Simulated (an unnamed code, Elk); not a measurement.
An unnamed-code input for a self-consistent single point of KMnF3 (Pm-3m, 5 atoms in the cell) (DFT, LDA (PW92), plane waves, PAW files made with PBE):

Unnamed-code input:
```yaml
crystal:
  lattice:
    - [4.182680, 0.000000, 0.000000]
    - [0.000000, 4.182680, 0.000000]
    - [0.000000, 0.000000, 4.182680]
  atoms:
    - { symbol: K, position: [0.500000, 0.500000, 0.500000] }
    - { symbol: Mn, position: [0.000000, 0.000000, 0.000000], spin: 4.0 }
    - { symbol: F, position: [0.500000, 0.000000, 0.000000] }
    - { symbol: F, position: [0.000000, 0.500000, 0.000000] }
    - { symbol: F, position: [0.000000, 0.000000, 0.500000] }
basis:
  ecutwfc: 420.0
kpoints:
  mp_grid: { grid: [4, 4, 4] }
hamiltonian:
  xc: lda
  pseudopotentials: { paw: { folder: ./paw }, kind: paw }
magnetization:
  spin_polarized: true
scf:
  occupations: { method: fermi_dirac, width: 0.02 }
output:
  forces: true
  eigenvalues: true
  stress: true
```

**Question.** Give the Elk input for the same structure, mesh, smearing and functional.

**Answer.** This is the input that was run; spellings and numerical settings could be chosen otherwise.

```
tasks
  0

spinpol
  .true.

reducebf
  0.8

tforce
  .true.

rgkmax
  7.5

gmaxvr
  18.0

lmaxapw
  10

lmaxo
  8

nxlo
  2

lorbcnd
  .true.

lradstp
  2

nrmtscf
  2.0

rmtscf
  0.84

lmaxi
  4

swidth
  0.000734986

maxscl
  100

avec
    7.9041196669    0.0000000000    0.0000000000
    0.0000000000    7.9041196669    0.0000000000
    0.0000000000    0.0000000000    7.9041196669

atoms
  3
  'K.in'
  1
  0.5000000000  0.5000000000  0.5000000000    0.0 0.0 0.0
  'Mn.in'
  1
  0.0000000000  0.0000000000  0.0000000000    0.0 0.0 -1.0
  'F.in'
  3
  0.5000000000  0.0000000000  0.0000000000    0.0 0.0 0.0
  0.0000000000  0.5000000000  0.0000000000    0.0 0.0 0.0
  0.0000000000  0.0000000000  0.5000000000    0.0 0.0 0.0

ngridk
  4 4 4
```

Basis settings and potentials, where a program has them, do not carry over. This input uses DFT, LDA (PW92), all-electron FP-LAPW, Elk's shipped species files, APW+lo basis with extra local orbitals. LDA parametrisations can differ slightly between programs.

The starting cell comes from a database of computed structures (which also holds hypothetical and non-ambient phases and stackings), without a prior relaxation at this level.
